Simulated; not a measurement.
Step 2 of the relaxation of Ge on the P site in zinc-blende BP, charge −1: positions (Å) and forces (eV/Å). These are PBE, PAW (plane waves to 420 eV) values and carry that method's errors. 2×2×2 shifted k-points, no spin polarisation. The relaxation began from host sites, with small random moves. Other starts of this defect can end lower.

```
64
Lattice="9.0968 0.0000 0.0000 0.0000 0.0000 -9.0968 0.0000 9.0968 0.0000" Properties=species:S:1:pos:R:3:forces:R:3 pbc="T T T"
B     -0.0132    -0.0008    -0.0125    0.2868    0.1245    0.3619
B     -0.0188     2.2661    -2.3188   -0.5228   -0.9482   -0.1627
B      2.3247     2.2550     0.0130    0.1336   -0.6858    0.6016
B      2.2393     0.0007    -2.3037    0.6178   -0.1925    0.6248
Ge     1.1362     3.4069    -1.1408    0.1665    0.1861    0.0665
P      1.1375     1.1126    -3.4239   -0.4567    0.7472   -0.0730
P      3.4318     1.1159    -1.1284   -0.5257    0.2515   -0.1984
P      3.4290     3.4253    -3.4178   -0.1329   -0.1088    0.1683
B     -0.0241     4.5678     0.0401   -0.5354    0.6005    0.0744
B     -0.0260     6.8091    -2.2626    0.5584    0.3355   -0.3964
B      2.3007     6.8365    -0.0224   -0.5886   -0.3367    0.3462
B      2.3106     4.5856    -2.2975    0.1634    0.1637   -0.5889
P      1.1244     7.9585    -1.1339    0.0821   -0.0162   -0.2896
P      1.1387     5.6830    -3.4263    0.1063    0.0095    0.4609
P      3.4157     5.6811    -1.1500    0.0996    0.3070   -0.3286
P      3.3989     7.9544    -3.4140    0.0270    0.0952   -0.0908
B      0.0035    -0.0052    -4.5477    0.0455   -0.1934   -0.1596
B     -0.0017     2.2865    -6.8211   -0.0412   -0.3614   -0.1475
B      2.2785     2.2711    -4.5576   -0.0882    0.0828    0.1964
B      2.2738    -0.0018    -6.8255   -0.0560   -0.1939    0.2033
P      1.1417     3.3989    -5.7111   -0.1703    0.2683    0.6717
P      1.1562     1.1298    -7.9428   -0.1184    0.2516   -0.5808
P      3.4034     1.1451    -5.6855    0.1897   -0.1554   -0.1405
P      3.4246     3.3955    -7.9524   -0.2584    0.1162   -0.1959
B     -0.0060     4.5585    -4.5489    0.2349   -0.4557   -0.1131
B     -0.0010     6.8196    -6.8113    0.0128    0.1784    0.0320
B      2.2627     6.8146    -4.5451    0.0436    0.1230   -0.2662
B      2.2733     4.5362    -6.8107    0.0193    0.1579   -0.4588
P      1.1409     7.9523    -5.6870   -0.0795    0.0957    0.0424
P      1.1152     5.6971    -7.9453    0.3726   -0.1943   -0.3155
P      3.4027     5.6769    -5.6913    0.1094    0.0992    0.1428
P      3.4076     7.9581    -7.9710    0.0898    0.1250    0.0818
B      4.5438    -0.0066    -0.0107    0.2120   -0.2000    0.1129
B      4.5740     2.2476    -2.2668   -0.3721    0.5810   -0.0088
B      6.8283     2.2667    -0.0148   -0.1997    0.1489    0.5062
B      6.8034    -0.0019    -2.2811    0.1084    0.0164    0.2381
P      5.6950     3.4232    -1.1248   -0.0795   -0.2257   -0.3534
P      5.6758     1.1424    -3.4122    0.2907   -0.1766   -0.1405
P      7.9428     1.1311    -1.1336    0.3226    0.1673   -0.7695
P      7.9580     3.3962    -3.4273   -0.0650    0.2798    0.2895
B      4.5289     4.5398    -0.0154    0.3693    0.1778    0.4111
B      4.5589     6.8398    -2.2922   -0.1357   -0.3056    0.3672
B      6.8135     6.8388     0.0019    0.0694   -0.0286   -0.2383
B      6.8144     4.5768    -2.2752    0.3142   -0.5130    0.0369
P      5.6788     7.9604    -1.1430    0.0507    0.0378    0.0214
P      5.6891     5.6759    -3.4107   -0.1684    0.3378   -0.2086
P      7.9583     5.7138    -1.1452   -0.2019   -0.6529    0.7890
P      7.9542     7.9639    -3.4038   -0.0211   -0.0955   -0.1213
B      4.5421     0.0043    -4.5511   -0.0575   -0.0564   -0.0110
B      4.5484     2.2800    -6.8232    0.1305   -0.0974    0.1518
B      6.8248     2.2776    -4.5489   -0.2096   -0.0459   -0.1446
B      6.8320     0.0035    -6.8232   -0.1672   -0.1066    0.0066
P      5.6901     3.4019    -5.6924    0.0099    0.2020    0.0372
P      5.6722     1.1283    -7.9548    0.2450    0.1671   -0.2315
P      7.9601     1.1344    -5.6790    0.1054    0.1145   -0.0581
P      7.9481     3.4169    -7.9524    0.1696    0.1014   -0.2043
B      4.5606     4.5512    -4.5623    0.0030   -0.2222    0.0037
B      4.5382     6.8256    -6.8301    0.0503   -0.1012    0.0257
B      6.8202     6.8162    -4.5490    0.0237    0.0654    0.0763
B      6.8252     4.5479    -6.8230   -0.1639   -0.1123    0.1494
P      5.6810     7.9540    -5.6882    0.0441    0.1089    0.0251
P      5.6925     5.6927    -7.9607   -0.2666   -0.1994   -0.1374
P      7.9618     5.6771    -5.6713   -0.0977    0.1759   -0.3108
P      7.9654     7.9613    -7.9636   -0.0980   -0.0188    0.1214
```

The cell's energy here lies 0.28 eV above the relaxed end, reached after 5 steps.
